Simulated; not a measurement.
Response to strain in Se

The reference is Se (space group P3_121, No. 152; a = 4.5294 Å, c = 5.0424 Å; made of chains). Axes: x lies along a and z along c of the hexagonal cell.

Strains are applied to the cell and any free atomic positions relax; under biaxial strain the out-of-plane vector relaxes too.

Method: PBE, PAW, 420 eV (no spin-orbit coupling), earlier PAW set.

| case | electron mass | band gap | shortest interatomic distance |
|---|---|---|---|
| base | 0.16 mₑ along c, 0.37 mₑ across (at H) | 1.04 eV | 2.400 Å |
| biaxial strain −0.64 %, plane normal [001], relaxed out of plane | 0.16 mₑ out of plane, 0.35 mₑ in plane (at H) | 1.00 eV | 2.402 Å |
| tensor shear ε_yz = +1.90 % | 0.40 mₑ along x, 0.35 mₑ along y, 0.16 mₑ along z (off the base's special points) | 0.93 eV | 2.399 Å |
| tensor shear ε_xy = −3.02 % | – | 1.19 eV | 2.396 Å |
| tensor shear ε_yz = −0.36 % | 0.16 mₑ along z, 0.37 mₑ across (at H) | 1.03 eV | 2.400 Å |

Masses are band curvatures over ±0.01 Å⁻¹ around the edge. Whether these cells are dynamically stable was not tested. No dispersion term is included, though the crystal is made of layers, chains or molecules, so its spacings can come out too wide. Labels are those of the standard path for the cell's own space group.
